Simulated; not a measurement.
The starting structures come from a database of crystals and need not be the phases stable at ambient conditions.

**Evanescent states of S (P3_221, not sure to be the ambient phase, 9 atoms a cell, 23.4 Å³ an atom) along the normal of (100)**

These are r2SCAN (plane waves, PAW) values and carry that method's errors.

The gap is the functional's own, uncorrected, and κ follows it; spin-orbit coupling is left out.

Energies count from the valence-band top; κ is the least over a 8×4 mesh across the current.

```json
[
 {"E (eV)": "0.06", "κ (1/Å)": "0.156", "where": "off Γ"},
 {"E (eV)": "0.17", "κ (1/Å)": "0.229", "where": "off Γ"},
 {"E (eV)": "0.28", "κ (1/Å)": "0.251", "where": "off Γ"},
 {"E (eV)": "0.39", "κ (1/Å)": "0.269", "where": "off Γ"},
 {"E (eV)": "0.49", "κ (1/Å)": "___", "where": "off Γ"},
 {"E (eV)": "0.60", "κ (1/Å)": "___", "where": "off Γ"},
 {"E (eV)": "0.71", "κ (1/Å)": "___", "where": "off Γ"},
 {"E (eV)": "0.82", "κ (1/Å)": "___", "where": "off Γ"},
 {"E (eV)": "0.94", "κ (1/Å)": "___", "where": "off Γ"},
 {"E (eV)": "1.04", "κ (1/Å)": "___", "where": "off Γ"},
 {"E (eV)": "1.16", "κ (1/Å)": "___", "where": "off Γ"},
 {"E (eV)": "1.26", "κ (1/Å)": "___", "where": "off Γ"},
 {"E (eV)": "1.38", "κ (1/Å)": "___", "where": "off Γ"},
 {"E (eV)": "1.49", "κ (1/Å)": "___", "where": "off Γ"},
 {"E (eV)": "1.59", "κ (1/Å)": "___", "where": "off Γ"},
 {"E (eV)": "1.71", "κ (1/Å)": "0.251", "where": "off Γ"},
 {"E (eV)": "1.81", "κ (1/Å)": "0.222", "where": "off Γ"},
 {"E (eV)": "1.93", "κ (1/Å)": "0.182", "where": "off Γ"},
 {"E (eV)": "2.04", "κ (1/Å)": "0.117", "where": "off Γ"}
]
```

Q: Some entries are withheld; supply them.

A: 
- 0.49, κ (1/Å): 0.284
- 0.60, κ (1/Å): 0.297
- 0.71, κ (1/Å): 0.307
- 0.82, κ (1/Å): 0.317
- 0.94, κ (1/Å): 0.324
- 1.04, κ (1/Å): 0.330
- 1.16, κ (1/Å): 0.334
- 1.26, κ (1/Å): 0.322
- 1.38, κ (1/Å): 0.309
- 1.49, κ (1/Å): 0.293
- 1.59, κ (1/Å): 0.274
